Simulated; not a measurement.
# Migration barriers: Si vacancy in TiSi2 (Cmcm), neutral cell

System: Si vacancy in TiSi2 (Cmcm) (neutral cell). The numbers are results of PBE, PAW (plane waves to 420 eV), not measurements.

Cell of 72 host sites held at the relaxed PBE lattice; a 2×1×2 k-point mesh shifted by half a step along a and c; Fermi-Dirac width 0.10 eV, spin-restricted; finite-size errors left in. Energies are static. Forms of the defect that were not tried may lie lower.

Barriers: single points on a 3×2×4 k-point mesh shifted by half a step at the bands' geometries.

```json
[
 {"Route": "one Si atom jumps into the vacancy from a nearby Si site", "Start site over the lowest site run (eV)": "0.00", "Hop (Å)": "1.80", "Forward barrier (eV)": "0.30", "Backward barrier (eV)": "0.30", "Neighbours at the start": "Si at 2.36; 2 Ti at 2.57, 2 Ti at 2.65, 2 Ti at 2.75 Å", "Neighbours at the saddle": "2 Si at 2.64; 4 Ti at 2.50 Å", "Saddle order": "not checked, on a symmetry element", "Forward, on the band's own sampling (eV)": "0.30"},
 {"Route": "one Si atom jumps into the vacancy from a nearby Si site", "Start site over the lowest site run (eV)": "0.21", "Hop (Å)": "2.29", "Forward barrier (eV)": "0.53", "Backward barrier (eV)": "0.53", "Neighbours at the start": "Si at 2.51, Si at 2.53, Si at 2.58, Si at 2.99, Si at 3.02, Si at 3.17, Si at 3.20; 2 Ti at 2.65, 2 Ti at 2.74 Å", "Neighbours at the saddle": "2 Si at 2.75, 3 Si at 2.77, Si at 2.78; 2 Ti at 2.46 Å", "Saddle order": "not checked, on a symmetry element", "Forward, on the band's own sampling (eV)": "0.53"}
]
```

Paths come from CI-NEB runs. Of the routes that converged and passed our checks, the lowest saddle point lies 0.30 eV above the lowest of the sites run (one Si atom jumps into the vacancy from a nearby Si site); other sites, such as split forms, and other routes may lie lower. A band can be held on a symmetry element, so unchecked saddle points there may be too high.
